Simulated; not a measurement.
Consider SiC (space group P6_3mc, No. 186).

```xyz
8
Lattice="3.0941 0.0000 0.0000 -1.5471 2.6796 0.0000 0.0000 0.0000 10.1293" Properties=species:S:1:pos:R:3 pbc="T T T"
Si     0.0000     0.0000     5.0678
Si     0.0000     0.0000     0.0031
Si     0.0000     1.7864     2.5349
Si     1.5471     0.8932     7.5995
C      0.0000     0.0000     3.1690
C      0.0000     0.0000     8.2336
C      0.0000     1.7864     0.6302
C      1.5471     0.8932     5.6948
```

Cartesian axes are those of the cell as printed.

Method: DFT with PBE, PAW potentials and a 420 eV plane-wave cutoff, scalar-relativistic without spin-orbit coupling.

Before the change:

Smallest direct gap: 3.34 eV
Band gap: 2.22 eV
Shortest interatomic distance: 1.893 Å
Valence-band top at Γ: 0.00, 0.00, -0.05 eV

Modification: a pure shear with ε_xz = ε_zx = 0.0160, atoms relaxed at fixed cell.

Question: What does the calculation give for the smallest direct gap, band gap, energy relative to the base, shortest interatomic distance and valence-band top at Γ after the change?

Answer: The smallest direct gap decreases by 0.056 eV to 3.29 eV; the band gap falls by 0.147 eV, from 2.22 eV to 2.08 eV; the energy goes up by 5.3 meV/atom; the shortest interatomic distance falls by 0.008 Å (1.893 Å → 1.885 Å); the valence-band top at Γ (three highest levels, from the VBM) becomes 0.00, -0.10, -0.25 eV (base: 0.00, 0.00, -0.05 eV).

The cells carry an imposed strain or load. No phonon test of stability was made.
